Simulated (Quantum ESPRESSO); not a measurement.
## Worked example: self-consistent single point of GaNi₃C (Pm-3m, 5 atoms in the cell) in Quantum ESPRESSO

Level of theory: PBEsol, PSlibrary PAW (PBE) pseudopotentials (plane waves; Quantum ESPRESSO 7.5).

This input was run:

```fortran
&CONTROL
 calculation = 'scf'
 prefix = 'scf'
 outdir = './tmp/'
 pseudo_dir = './'
 tprnfor = .true.
 tstress = .true.
/
&SYSTEM
 ibrav = 0
 nat = 5
 ntyp = 3
 ecutwfc = 70
 ecutrho = 560
 occupations = 'smearing'
 smearing = 'marzari-vanderbilt'
 degauss = 0.0099958
 input_dft = 'pbesol'
/
&ELECTRONS
 conv_thr = 1.0d-9
 mixing_beta = 0.4
/
ATOMIC_SPECIES
Ga    69.7230  Ga.pbe-dn-kjpaw_psl.1.0.0.UPF
Ni    58.6934  Ni.pbe-n-kjpaw_psl.1.0.0.UPF
C     12.0110  C.pbe-n-kjpaw_psl.1.0.0.UPF
ATOMIC_POSITIONS {crystal}
Ga    0.5000000000    0.5000000000    0.5000000000
Ni    0.5000000000    0.0000000000    0.0000000000
Ni    0.0000000000    0.5000000000    0.0000000000
Ni    0.0000000000    0.0000000000    0.5000000000
C     0.0000000000    0.0000000000    0.0000000000
K_POINTS {automatic}
8 8 8  0 0 0
CELL_PARAMETERS {angstrom}
   3.7755900000     0.0000000000     0.0000000000
   0.0000000000     3.7755900000     0.0000000000
   0.0000000000     0.0000000000     3.7755900000
```

Output, abridged:

```
     file Ga.pbe-dn-kjpaw_psl.1.0.0.UPF: wavefunction(s)  4S renormalized
     file Ni.pbe-n-kjpaw_psl.1.0.0.UPF: wavefunction(s)  4S 3D renormalized
     file C.pbe-n-kjpaw_psl.1.0.0.UPF: wavefunction(s)  2S 2P renormalized

     Message from routine setup:
     using ibrav=0 with symmetry is DISCOURAGED, use correct ibrav instead
     G-vector sticks info
     --------------------
     sticks:   dense  smooth     PW     G-vecs:    dense   smooth      PW
     Sum        2253    1129    341                81217    28671    4697

     bravais-lattice index     =            0
     lattice parameter (alat)  =       7.1348  a.u.
     unit-cell volume          =     363.2044 (a.u.)^3
     number of atoms/cell      =            5
     number of atomic types    =            3
     number of electrons       =        47.00
     number of Kohn-Sham states=           29
     kinetic-energy cutoff     =      70.0000  Ry
     charge density cutoff     =     560.0000  Ry
     scf convergence threshold =      1.0E-09
     mixing beta               =       0.4000
     number of iterations used =            8  plain     mixing
     Exchange-correlation= PBESOL
                           (   1   4  10   8   0   0   0)

     crystal axes: (cart. coord. in units of alat)
               a(1) = (   1.000000   0.000000   0.000000 )
               a(2) = (   0.000000   1.000000   0.000000 )
               a(3) = (   0.000000   0.000000   1.000000 )

     reciprocal axes: (cart. coord. in units 2 pi/alat)
               b(1) = (  1.000000  0.000000  0.000000 )
               b(2) = (  0.000000  1.000000  0.000000 )
               b(3) = (  0.000000  0.000000  1.000000 )

     ./Ga.pbe-dn-kjpaw_psl.1.0.0.UPF
     Pseudo is Projector augmented-wave + core cor, Zval = 13.0
     Shape of augmentation charge: PSQ
     Using radial grid of 1205 points,  6 beta functions with:
     Q(r) pseudized with 0 coefficients

     ./Ni.pbe-n-kjpaw_psl.1.0.0.UPF
     Pseudo is Projector augmented-wave + core cor, Zval = 10.0
     Shape of augmentation charge: PSQ
     Using radial grid of 1195 points,  6 beta functions with:
     Q(r) pseudized with 0 coefficients

     ./C.pbe-n-kjpaw_psl.1.0.0.UPF
     Pseudo is Projector augmented-wave + core cor, Zval =  4.0
     Shape of augmentation charge: PSQ
     Using radial grid of 1073 points,  4 beta functions with:
     Q(r) pseudized with 0 coefficients

     atomic species   valence    mass     pseudopotential
     Ga               13.00    69.72300     Ga( 1.00)
     Ni               10.00    58.69340     Ni( 1.00)
     C                 4.00    12.01100     C ( 1.00)

     48 Sym. Ops., with inversion, found

   Cartesian axes

     site n.     atom                  positions (alat units)
         1        Ga     tau(   1) = (   0.5000000   0.5000000   0.5000000  )
         2        Ni     tau(   2) = (   0.5000000   0.0000000   0.0000000  )
         3        Ni     tau(   3) = (   0.0000000   0.5000000   0.0000000  )
         4        Ni     tau(   4) = (   0.0000000   0.0000000   0.5000000  )
         5        C      tau(   5) = (   0.0000000   0.0000000   0.0000000  )

     number of k points=    35  Marzari-Vanderbilt smearing, width (Ry)=  0.0100
                       cart. coord. in units 2pi/alat
        k(    1) = (   0.0000000   0.0000000   0.0000000), wk =   0.0039062
        k(    2) = (   0.0000000   0.0000000   0.1250000), wk =   0.0234375
        k(    3) = (   0.0000000   0.0000000   0.2500000), wk =   0.0234375
   [... 32 lines left out ...]

     Dense  grid:    81217 G-vectors     FFT dimensions: (  54,  54,  54)

     Smooth grid:    28671 G-vectors     FFT dimensions: (  40,  40,  40)

     Initial potential from superposition of free atoms

     starting charge      46.9964, renormalised to      47.0000

     Self-consistent Calculation

     iteration #  1     ecut=    70.00 Ry     beta= 0.40
     Davidson diagonalization with overlap
     ethr =  1.00E-02,  avg # of iterations =  2.9

     total energy              =    -842.34228203 Ry
     estimated scf accuracy    <       0.68030612 Ry

     iteration #  2     ecut=    70.00 Ry     beta= 0.40
     Davidson diagonalization with overlap
     ethr =  1.45E-03,  avg # of iterations =  2.1

     total energy              =    -842.53185908 Ry
     estimated scf accuracy    <       0.35439749 Ry

     iteration #  3     ecut=    70.00 Ry     beta= 0.40
     Davidson diagonalization with overlap
     ethr =  7.54E-04,  avg # of iterations =  2.0

     total energy              =    -842.59757788 Ry
     estimated scf accuracy    <       0.02943339 Ry

   [... 8 blocks of this kind left out ...]

     iteration # 12     ecut=    70.00 Ry     beta= 0.40
     Davidson diagonalization with overlap
     ethr =  1.33E-10,  avg # of iterations =  3.7

     total energy              =    -842.63279909 Ry
     estimated scf accuracy    <          1.3E-09 Ry

     iteration # 13     ecut=    70.00 Ry     beta= 0.40
     Davidson diagonalization with overlap
     c_bands:  4 eigenvalues not converged
     c_bands:  3 eigenvalues not converged
     ethr =  2.76E-12,  avg # of iterations = 16.1

     End of self-consistent calculation

          k = 0.0000 0.0000 0.0000 (  3695 PWs)   bands (ev):

    -1.6474  -1.6474  -1.6164  -1.6164  -1.6164  -0.7329   4.7973   9.4240
     9.4240   9.4240   9.7847   9.7847   9.7847  10.1820  10.1820  11.5119
    11.5119  11.8463  11.8463  11.8463  12.5173  12.5173  12.5173  12.7855
    15.0896  16.3679  16.3679  16.3679  18.5581

          k = 0.0000 0.0000 0.1250 (  3611 PWs)   bands (ev):

    -1.6459  -1.6402  -1.6170  -1.6170  -1.6158  -0.6213   4.8341   8.7749
     9.2269   9.2269   9.8075   9.9175   9.9175  10.1800  10.2757  11.5121
    11.6023  11.8188  11.8343  11.8343  12.5175  12.6123  12.6123  12.7291
    15.0109  16.2498  16.5005  16.5005  18.6193

   [... 33 blocks of this kind left out ...]

     the Fermi energy is    13.4272 ev

!    total energy              =    -842.63279911 Ry
     estimated scf accuracy    <          4.8E-10 Ry
     smearing contrib. (-TS)   =       0.00038449 Ry
     internal energy E=F+TS    =    -842.63318360 Ry

     The total energy is F=E-TS. E is the sum of the following terms:
     one-electron contribution =    -112.26727436 Ry
     hartree contribution      =     119.99179687 Ry
     xc contribution           =    -166.48485246 Ry
     ewald contribution        =    -320.45525203 Ry
     one-center paw contrib.   =    -363.41760161 Ry

     convergence has been achieved in  13 iterations

     Forces acting on atoms (cartesian axes, Ry/au):

     atom    1 type  1   force =     0.00000000    0.00000000    0.00000000
   [... zero for the other atoms too ...]

     Total force =     0.000000     Total SCF correction =     0.000000

          total   stress  (Ry/bohr**3)                   (kbar)     P=      -64.54
  -0.00043875   0.00000000   0.00000000          -64.54        0.00        0.00
   0.00000000  -0.00043875   0.00000000            0.00      -64.54        0.00
   0.00000000   0.00000000  -0.00043875            0.00        0.00      -64.54

   JOB DONE.
```

The run converged in 13 iterations.

The starting cell comes from a database of computed structures (which also holds hypothetical and non-ambient phases and stackings), without a prior relaxation at this level. Spin polarisation is off. With a pressure of about -6 GPa the cell is away from its equilibrium volume at this level.

Cost on one core of a shared machine: roughly 3 min.
